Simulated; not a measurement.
Substrate model: Si(100) 2x1 dimer surface, one row of 4 dimers, 5 layers, bottom layer H-capped and fixed, every top atom capped by H; cell 7.7 x 15.3 Å; one H replaced by OH; about 5 Å thick over the host's atoms, 24 atoms held; the lower dihydride is canted and the layers over it are shifted sideways by a few tenths of an Å, alike in all states. All values below come from PBE-D3(BJ) (plane waves to 420 eV, PAW). k mesh 2 x 1 x 1. The slab states were run without spin polarisation. A thicker slab, a larger cell or a denser mesh can move such energies by a tenth of an eV or more. All energies are electronic energies at 0 K, without vibrations. Each state was relaxed from one prepared geometry.

One H2O a cell is brought to the surface left by an earlier step (the surface fragment of SiCl4 exchanges a second ligand with a neighbouring Si-H group), after HCl has left. Relaxed result near the molecule:

```
atom    x (Å)   y (Å)   z (Å)
------  -----  ------  ------
H(30)   1.098   4.402   9.013
Si(32)  1.639   8.308   7.509
Si(34)  4.037   8.307   7.485
H(61)   1.097  12.181   9.015
O(63)   4.109   8.287   9.195
Si(a0)  2.519   8.291   9.692
Cl(a1)  2.183   6.619  10.856
Cl(a2)  2.193   9.948  10.876
O(c0)   4.797   8.180  12.806
H(c1)   4.237   7.437  12.528
H(c2)   4.222   8.954  12.683
```

**Question.** What is the adsorption energy against the free H2O and the slab before, and how much of it is dispersion?

**Answer.** -0.11 eV (negative: bound); the D3 term gives -0.07 eV of it. Its closest contacts to the rest of the cell: H(c1)...Cl(a1) 2.77 Å, H(c2)...Cl(a2) 2.89 Å, H(c1)...Si(a0) 3.42 Å.
